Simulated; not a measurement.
The parent structure is ZrN in the rock salt structure (space group Fm-3m, No. 225; a = 4.5862 Å).

Calculations: Kohn–Sham DFT with the r2SCAN functional, run with PAW and 500 eV plane waves, no spin-orbit coupling.

One change was made to it. Results:

```csv
quantity,base,after
shortest interatomic distance,2.293 Å,2.269 Å
density,7.25 g/cm³,7.48 g/cm³
```

Task: Which of these changes matches the shifts?
(A) pressure −2 GPa
(B) pressure 9 GPa
(C) pressure 1.8 GPa
(D) pressure 4.2 GPa

Result: B, pressure 9 GPa. For comparison, the shortest interatomic distance in the other runs: pressure 4.2 GPa gives 2.281 Å; pressure −2 GPa gives 2.299 Å; pressure 1.8 GPa gives 2.288 Å.

Load acts through the strain it causes; cell and atoms are relaxed under it. Stability against distortions was not tested. No other phases were tried under pressure. All final runs are without spin polarisation. An odd electron count without spin: ZrN.
